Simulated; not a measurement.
End structure of the (112) surface of TaAs in its 1x1 cell (cut with top plane 2 As, bottom plane 2 Ta), outermost plane spacing 0.37 Å in the ideal cut:

```xyz
24
Lattice="4.8972 0.0000 0.0000 0.0000 6.3581 0.0000 0.0000 0.0000 28.0000" Properties=species:S:1:pos:R:3 pbc="T T T"
Ta     3.7550     2.2500     8.4244
Ta    -0.0821     5.4290     8.4244
As     1.2738     3.1525     8.2126
As     2.3991     6.3315     8.2126
Ta     1.1927     1.2980    10.2933
Ta     2.4802     4.4771    10.2933
As     3.6355     2.1774    10.8961
As     0.0374     5.3564    10.8961
Ta     3.6785     0.3411    12.7378
Ta    -0.0056     3.5201    12.7378
As     1.2324     1.2412    13.0168
As     2.4406     4.4202    13.0168
Ta     1.2267     5.7675    14.9201
Ta     2.4462     2.5885    14.9201
As     3.6707     0.3075    15.3501
As     0.0022     3.4866    15.3501
Ta     3.6836     4.8307    17.2780
Ta    -0.0106     1.6517    17.2780
As     1.2370     5.7341    17.5547
As     2.4359     2.5551    17.5547
Ta     1.1224     3.8618    19.3260
Ta     2.5506     0.6828    19.3260
As     3.5509     4.7377    19.9901
As     0.1221     1.5586    19.9901
```

Slab: 24 atoms, As12Ta12, 11.7 Å thick at the start; k 8x6x1, smearing 0.1 eV, dipole-corrected; all atoms relaxed; held to the start's symmetry, so lower structures may exist; no spin, no spin-orbit, no U.

Task: Give the work function of the top face at the level the program with PBE.

Result: 4.46 eV

Task: What is the computed surface energy (mean of two unlike faces) (PBE)?

Result: 115 meV/Å²
